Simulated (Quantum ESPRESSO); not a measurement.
## Short convergence ladders for Li (Im-3m, 1 atom in the cell)

```yaml
crystal:
  lattice:
    - [-1.75023, 1.75023, 1.75023]
    - [1.75023, -1.75023, 1.75023]
    - [1.75023, 1.75023, -1.75023]
  atoms:
    - { symbol: Li, position: [0.00000, 0.00000, 0.00000] }
```

Base method: PBEsol, SSSP 1.1.2 precision (PBE) pseudopotentials (plane waves; Quantum ESPRESSO).

Base settings: ecutwfc = 50 Ry; ecutrho = 400 Ry; occupations = smearing; smearing = gauss; degauss = 0.0073499 Ry; input_dft = pbesol; potentials = {Li: li_pbe_v1.4.uspp.F.UPF}; K_POINTS = automatic 9 9 9 0 0 0; conv_thr = 1e-08 Ry.

The count of work is k-points × plane waves × bands × iterations; it is no time. 

**The plane-wave cutoff**

Level: DFT, PBEsol, plane waves, SSSP 1.1.2 efficiency (PBE) pseudopotentials. For Li this set has the same file as the base's precision set.

Moved along: ecutrho.

The second cell is the first with its lattice scaled by 0.98.

The mesh stays at the base's, so the ladder's end is converged at best in this setting alone.

Only quantities that move along the ladder and can be compared are tabulated.

| ecutwfc | free energy less the last step's (meV/atom) | energy of the compressed cell less the first (meV/atom) | pressure (GPa) | count of work / last |
|---|---|---|---|---|
| 18 Ry | 1276.70 | -4.96 | -40.82 | 0.069 |
| 28 Ry | 24.83 | -3.47 | -2.29 | 0.16 |
| 34 Ry | 1.23 | -2.61 | -0.77 | 0.21 |
| 40 Ry | 0.51 | -2.62 | -0.66 | 0.27 |
| 48 Ry | 0.26 | -2.62 | -0.69 | 0.47 |
| 60 Ry | 0.10 | -2.62 | -0.69 | 0.65 |
| 80 Ry | 0.00 | -2.62 | -0.67 | 1.0 |

Coarsest ecutwfc that holds the energy of the compressed cell less the first within 1 meV/atom of the last step, with all finer ones: 28 Ry, at 0.16 of the last step's count of work; the step before is off by 2.3 meV/atom.

Coarsest ecutwfc that holds the pressure within 1 GPa of the last step, with all finer ones: 34 Ry, at 0.21 of the last step's count of work; the step before is off by 1.6 GPa.

Coarsest ecutwfc that holds the free energy within 2 meV/atom of the last step, with all finer ones: 34 Ry, at 0.21 of the last step's count of work; the step before is off by 25 meV/atom.

The energy difference between the two cells stays within 1 meV/atom of the last step's from 28 Ry on, the total only from 40 Ry on: much of the error is common to both cells and cancels.

At the lowest cutoff the pressure lies 40.1 GPa under the last step's, the usual sign of Pulay stress in an incomplete plane-wave basis.

**The density cutoff**

The second cell is the first with its lattice scaled by 0.98.

The mesh stays at the base's, so the ladder's end is converged at best in this setting alone.

Only quantities that move along the ladder and can be compared are tabulated.

```tsv
ecutrho	free energy less the last step's (meV/atom)	energy of the compressed cell less the first (meV/atom)
100 Ry	8.41	-4.55
150 Ry	0.04	-2.63
200 Ry	0.02	-2.63
250 Ry	0.01	-2.62
300 Ry	0.01	-2.62
400 Ry	0.01	-2.62
500 Ry	0.00	-2.62
600 Ry	0.00	-2.62
800 Ry	0.00	-2.62
```

Coarsest ecutrho that holds the energy of the compressed cell less the first within 1 meV/atom of the last step, with all finer ones: 150 Ry; the step before is off by 1.9 meV/atom.

Coarsest ecutrho that holds the free energy within 1 meV/atom of the last step, with all finer ones: 150 Ry; the step before is off by 8.4 meV/atom.

On the base run: the starting cell has typed, rounded lattice constants, without a prior relaxation at this level. Its lattice was rescaled by up to half a per cent.
